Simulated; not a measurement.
We consider antifluorite Li2Se, described by PBEsol (plane waves, PAW).

Numerical settings: plane-wave cutoff 520 eV, 10×10×10 k mesh, scalar-relativistic PAW data made under PBE.

Computed at the level's own relaxed cell.

Predict the polycrystal shear modulus (Hill average), Poisson ratio, elastic constant C12, elastic constant C11 and elastic constant C44.


- polycrystal shear modulus (Hill average): 27.0 GPa
- Poisson ratio: 0.195
- elastic constant C12: 18.5 GPa
- elastic constant C11: 68.3 GPa
- elastic constant C44: 28.4 GPa

Elastic constants are with the ions relaxed.

Computed values are for the static lattice.

The result took about 4 core-minutes (a rough figure).
